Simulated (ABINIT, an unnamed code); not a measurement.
An unnamed-code input for a self-consistent single point of Li3LaSb2 (P1, 6 atoms in the cell) (DFT, LDA (PW92), plane waves, PAW files made with PBE):

Unnamed-code input:
```yaml
# Li3LaSb2
crystal:
  lattice:
    - [4.720949, 0.000000, 0.000000]
    - [-2.360474, 4.088462, 0.000000]
    - [0.000000, 0.000000, 7.607622]
  atoms:
    - { symbol: Li, position: [-0.003176, -0.005329, 0.499805] }
    - { symbol: Li, position: [0.664773, 0.329826, 0.362118] }
    - { symbol: Li, position: [0.334787, 0.668776, 0.639646] }
    - { symbol: La, position: [-0.002601, -0.002764, -0.001686] }
    - { symbol: Sb, position: [0.327933, 0.664170, 0.257616] }
    - { symbol: Sb, position: [0.678285, 0.345322, 0.742502] }
kpoints:
  mp_grid: { grid: [4, 4, 3] }
hamiltonian:
  xc: lda
  pseudopotentials: { paw: { folder: ./paw }, kind: paw }
scf:
  occupations: { method: fermi_dirac, width: 0.0037 Ry }
output:
  forces: true
  eigenvalues: true
  stress: true
```

Task: Give the ABINIT input for the same structure, mesh, smearing and functional.

Result: One input that does it (others would too):

```
# Li3LaSb2, JTH v2.0 LDA PAW
pp_dirpath "./"
pseudos "Li.LDA_PW-JTH.xml, La.LDA_PW-JTH.xml, Sb.LDA_PW-JTH.xml"
acell 4.7209490000 4.7209489544 7.6076220000 Angstrom
rprim
         1.0000000000    0.0000000000    0.0000000000
        -0.4999998989    0.8660254621    0.0000000000
         0.0000000000    0.0000000000    1.0000000000
natom 6
ntypat 3
znucl 3 57 51
typat 1 1 1 2 3 3
xcart
         2.3580602319    4.0666745860    3.8023275137
         2.3598137321    1.3484810676    2.7548568634
         0.0018839930    2.7342652625    4.8661849818
         2.3547201618    4.0771614910    7.5947955493
        -0.0196010482    2.7154338065    1.9598451492
         2.3870252898    1.4118358748    5.6486745502
      Angstrom
ecut 26 Ha
pawecutdg 52 Ha
pawxcdev 0
occopt 3
tsmear 0.00183747
nband 33
kptopt 1
ngkpt 4 4 3
nshiftk 1
shiftk 0 0 0
nstep 50
tolvrs 1.0e-10
prtwf 0
prtden 0
```

Basis, cutoffs, solver keys and any potentials are the target program's own. This input uses DFT, LDA (PW92), plane waves, PAW (JTH v2.0 LDA PAW). LDA parametrisations can differ slightly between programs. The width in Ry is rounded to four decimals.

The starting cell comes from a database of computed structures (which also holds hypothetical and non-ambient phases and stackings), without a prior relaxation at this level. Its lattice was rescaled by a random factor within 2.5 % of one. For this run, on top of that: atoms moved at random.
